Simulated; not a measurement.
Band offset of AgCl/AgBr (001) on AgBr by the potential line-up, from a (001) superlattice of 6 layers of AgCl and 6 of AgBr (both in the rock salt type), in-plane lattice that of AgBr; the cell holds Ag12Cl6Br6. Offsets are the edge of AgBr less that of AgCl.

Values marked by level come from PBE (plane waves to 420 eV, PAW); HSE06 (plane waves to 420 eV, PAW); HSE06 with spin-orbit coupling (plane waves to 420 eV, PAW). Geometries and values that name no level are of the first. Values not marked SOC have no spin–orbit coupling; PBE gaps are too small against experiment. Its k-point mesh 6×6×1, Fermi–Dirac width 0.01 eV. HSE06 ran on meshes of its own (5×5×4, 4×4×1); its edges and gaps are taken over the mesh and over extra points off it, mostly where PBE has its edges.

| quantity (eV) | AgCl | AgBr |
|---|---|---|
| valence edge over the bulk's mean potential (HSE06) | 0.616 | 1.595 |
| conduction edge over the same (HSE06) | 2.849 | 3.637 |

In the superlattice the mean electrostatic potential energy in AgBr lies -1.118 eV against that in AgCl (PBE).

### Question
Work out the offsets and the type of alignment.

### Answer
Valence: 1.595 − (0.616) + (-1.118) = -0.14 eV. Conduction: 3.637 − (2.849) + (-1.118) = -0.33 eV. The junction is type II (staggered).
